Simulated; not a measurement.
ZnS (R3m), PBEsol with spin-orbit coupling, rigid bands run with an electronic-structure code: Condition of this run: uniaxial stress along [111] of -1 GPa (compression positive) (the target of the relaxation). band gap 2.02 eV, N_c = 1.85e18 cm⁻³ and N_v = 3.14e19 cm⁻³ at 300 K, conductivity masses of 0.178 mₑ (electrons) and 0.807 mₑ (holes). Take k_BT = 0.02585 eV.

Q: What thermal injection velocity √(2k_BT/πm) limits a ballistic channel?

A: 1.28e7 cm/s for electrons and 5.99e6 cm/s for holes, a ratio of √(m_h/m_e) = 2.13, for dilute carriers.

Q: Find the intrinsic carrier density and the intrinsic Fermi level.

A: n_i = √(N_c N_v) exp(−E_g/2k_BT) = 7.62e18 × exp(−39.07) = 8.2e1 cm⁻³. The level lies (k_BT/2) ln(N_v/N_c) = 37 meV from mid-gap (positive towards the conduction band). Each 0.1 eV added to the gap lowers n_i by a factor of 6.9.

Q: A film of it is 5 nm thick. Estimate the confinement energies in an infinite well.

A: ħ²π²/(2m t²) = 0.376 eV·nm²/(m/mₑ × t²) gives 84.5 meV for electrons and 18.6 meV for holes, so the gap would widen to about 2.12 eV. Finite barriers and nonparabolic bands lower this, and with several valleys or bands the heaviest mass along the normal sets the lowest level, not this average.

Rigid, parabolic bands with the computed gap; masses take one relaxation time for all states.
